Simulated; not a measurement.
Time series of an NVE run of Pd (fcc), cell Pd32, begun in the crystal structure, held near 4 GPa [in the run: it stayed crystalline; density 11.64 g/cm³, volume +3 % from the start crystal's]. All values below come from PBE (plane waves, PAW). Free energies are counted from the first row's. On the run's last frame a denser k-mesh moved the forces by 0.024 eV/Å rms, the static pressure by -0.30 GPa and the free energy by -20 meV/atom, which is about how far such values are converged.

```json
[
 {"t (fs)": "0.0", "F − F0 (eV)": "0.000", "E_kin (eV)": "1.101", "P (GPa)": "4.02"},
 {"t (fs)": "140.0", "F − F0 (eV)": "-0.160", "E_kin (eV)": "1.260", "P (GPa)": "3.82"},
 {"t (fs)": "280.0", "F − F0 (eV)": "-0.118", "E_kin (eV)": "1.219", "P (GPa)": "3.85"},
 {"t (fs)": "420.0", "F − F0 (eV)": "-0.324", "E_kin (eV)": "1.424", "P (GPa)": "3.65"},
 {"t (fs)": "560.0", "F − F0 (eV)": "-0.203", "E_kin (eV)": "1.304", "P (GPa)": "3.81"},
 {"t (fs)": "700.0", "F − F0 (eV)": "0.011", "E_kin (eV)": "1.090", "P (GPa)": "4.01"},
 {"t (fs)": "840.0", "F − F0 (eV)": "0.050", "E_kin (eV)": "1.051", "P (GPa)": "4.04"},
 {"t (fs)": "980.0", "F − F0 (eV)": "-0.006", "E_kin (eV)": "1.108", "P (GPa)": "4.01"},
 {"t (fs)": "1120.0", "F − F0 (eV)": "-0.351", "E_kin (eV)": "1.451", "P (GPa)": "3.62"},
 {"t (fs)": "1260.0", "F − F0 (eV)": "0.000", "E_kin (eV)": "1.101", "P (GPa)": "4.04"},
 {"t (fs)": "1400.0", "F − F0 (eV)": "-0.130", "E_kin (eV)": "1.230", "P (GPa)": "3.86"},
 {"t (fs)": "1540.0", "F − F0 (eV)": "-0.156", "E_kin (eV)": "1.256", "P (GPa)": "3.84"},
 {"t (fs)": "1680.0", "F − F0 (eV)": "-0.319", "E_kin (eV)": "1.419", "P (GPa)": "3.66"},
 {"t (fs)": "1820.0", "F − F0 (eV)": "0.122", "E_kin (eV)": "0.979", "P (GPa)": "4.16"},
 {"t (fs)": "1960.0", "F − F0 (eV)": "-0.073", "E_kin (eV)": "1.174", "P (GPa)": "3.93"},
 {"t (fs)": "2100.0", "F − F0 (eV)": "0.075", "E_kin (eV)": "1.027", "P (GPa)": "4.11"},
 {"t (fs)": "2240.0", "F − F0 (eV)": "-0.118", "E_kin (eV)": "1.219", "P (GPa)": "3.88"},
 {"t (fs)": "2380.0", "F − F0 (eV)": "-0.112", "E_kin (eV)": "1.212", "P (GPa)": "3.87"},
 {"t (fs)": "2520.0", "F − F0 (eV)": "-0.216", "E_kin (eV)": "1.316", "P (GPa)": "3.77"},
 {"t (fs)": "2660.0", "F − F0 (eV)": "-0.167", "E_kin (eV)": "1.267", "P (GPa)": "3.81"},
 {"t (fs)": "2800.0", "F − F0 (eV)": "-0.067", "E_kin (eV)": "1.168", "P (GPa)": "3.93"},
 {"t (fs)": "2940.0", "F − F0 (eV)": "-0.030", "E_kin (eV)": "1.131", "P (GPa)": "3.92"},
 {"t (fs)": "3080.0", "F − F0 (eV)": "-0.121", "E_kin (eV)": "1.221", "P (GPa)": "3.85"},
 {"t (fs)": "3220.0", "F − F0 (eV)": "-0.120", "E_kin (eV)": "1.221", "P (GPa)": "3.87"},
 {"t (fs)": "3360.0", "F − F0 (eV)": "0.068", "E_kin (eV)": "1.033", "P (GPa)": "4.09"},
 {"t (fs)": "3500.0", "F − F0 (eV)": "-0.147", "E_kin (eV)": "1.247", "P (GPa)": "3.84"},
 {"t (fs)": "3640.0", "F − F0 (eV)": "0.026", "E_kin (eV)": "1.075", "P (GPa)": "4.09"},
 {"t (fs)": "3780.0", "F − F0 (eV)": "-0.366", "E_kin (eV)": "1.465", "P (GPa)": "3.63"},
 {"t (fs)": "3920.0", "F − F0 (eV)": "-0.200", "E_kin (eV)": "1.300", "P (GPa)": "3.79"},
 {"t (fs)": "4060.0", "F − F0 (eV)": "-0.007", "E_kin (eV)": "1.108", "P (GPa)": "3.99"},
 {"t (fs)": "4200.0", "F − F0 (eV)": "0.106", "E_kin (eV)": "0.995", "P (GPa)": "4.14"},
 {"t (fs)": "4340.0", "F − F0 (eV)": "-0.173", "E_kin (eV)": "1.273", "P (GPa)": "3.83"},
 {"t (fs)": "4480.0", "F − F0 (eV)": "-0.145", "E_kin (eV)": "1.245", "P (GPa)": "3.87"},
 {"t (fs)": "4620.0", "F − F0 (eV)": "0.008", "E_kin (eV)": "1.093", "P (GPa)": "4.05"},
 {"t (fs)": "4760.0", "F − F0 (eV)": "-0.313", "E_kin (eV)": "1.413", "P (GPa)": "3.67"},
 {"t (fs)": "4900.0", "F − F0 (eV)": "-0.051", "E_kin (eV)": "1.152", "P (GPa)": "3.95"},
 {"t (fs)": "5040.0", "F − F0 (eV)": "-0.233", "E_kin (eV)": "1.332", "P (GPa)": "3.77"},
 {"t (fs)": "5180.0", "F − F0 (eV)": "-0.046", "E_kin (eV)": "1.146", "P (GPa)": "3.96"},
 {"t (fs)": "5320.0", "F − F0 (eV)": "-0.064", "E_kin (eV)": "1.164", "P (GPa)": "3.95"},
 {"t (fs)": "5460.0", "F − F0 (eV)": "-0.126", "E_kin (eV)": "1.226", "P (GPa)": "3.88"},
 {"t (fs)": "5600.0", "F − F0 (eV)": "-0.024", "E_kin (eV)": "1.125", "P (GPa)": "4.01"},
 {"t (fs)": "5740.0", "F − F0 (eV)": "-0.133", "E_kin (eV)": "1.233", "P (GPa)": "3.85"},
 {"t (fs)": "5880.0", "F − F0 (eV)": "-0.001", "E_kin (eV)": "1.101", "P (GPa)": "4.01"},
 {"t (fs)": "6020.0", "F − F0 (eV)": "0.009", "E_kin (eV)": "1.091", "P (GPa)": "4.03"},
 {"t (fs)": "6160.0", "F − F0 (eV)": "-0.073", "E_kin (eV)": "1.173", "P (GPa)": "3.94"},
 {"t (fs)": "6300.0", "F − F0 (eV)": "-0.173", "E_kin (eV)": "1.272", "P (GPa)": "3.82"}
]
```

Problem. Estimate the mean temperature and pressure of the run and judge its energy conservation.

Solution. With 3N − 3 = 93 degrees of freedom, T = 2⟨E_kin⟩/((3N − 3)k_B) = 296 ± 1 K over all steps; mean pressure 3.92 ± 0.01 GPa; F + E_kin drifts by 0.00 meV/atom per ps, negligible against the kinetic energy.
